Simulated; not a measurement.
Take ZnInGaO₄ (space group R3m, No. 160; a = 3.3150 Å, c = 25.7543 Å (hexagonal axes)) as the base. This is an ordered model with Ga and Zn in separate layers; in the real crystal they are mixed on the same sites.

Calculations: PBEsol (plane waves to 420 eV, PAW, without spin-orbit coupling), earlier PAW set.

Base values:

```
Property      Result
--------  ----------
Band gap     1.17 eV
Density   6.38 g/cm³
```

It is then changed as follows: a hydrostatic pressure of 0.9 GPa.

Q: Predict the new band gap.

A: The band gap grows by 0.02 eV to 1.19 eV.

Q: What happens to the density?

A: The density grows by 0.03 g/cm³ to 6.41 g/cm³.

Load acts through the strain it causes; cell and atoms are relaxed under it. Whether these cells are dynamically stable was not tested.

The program is a code for electronic structure.
